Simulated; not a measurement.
Input:

End structure of the (100) surface of silicon, 1x1 with two F on every atom (bottom of the slab: dihydride, held):

```xyz
12
Lattice="3.8679 0.0000 0.0000 0.0000 3.8679 0.0000 0.0000 0.0000 28.0000" Properties=species:S:1:pos:R:3 pbc="T T T"
Si     1.9339     0.0000     9.0066
Si     1.9339     1.9339    10.3741
Si     0.0000     1.9339    11.7367
Si     0.0000     0.0000    13.1015
Si     1.9339     0.0000    14.4662
Si     1.9339     1.9339    15.8306
Si     0.0000     1.9339    17.2013
Si     0.0000     0.0000    18.5469
H      3.0709     0.0000     8.0592
H      0.7970     0.0000     8.0592
F      1.0035     0.0000    19.7273
F      2.8644     0.0000    19.7273
```

Set-up: 12 atoms, 11.9 Å thick at the start with caps and adatoms (thin: gaps and levels are the slab's own); mesh 4x4x1; 0.025 eV smearing; dipole correction on; single point; on the structure that PBE left under its start's symmetry; no spin, no spin-orbit, no U. It is one candidate, not shown to be the stable structure of the face.

Q: Estimate the highest filled level below the top vacuum level that HSE06, at the PBE geometry returns for this input.

A: 8.32 eV

Q: What is the computed gap of the slab on its k-mesh (HSE06, at the PBE geometry)?

A: 1.61 eV
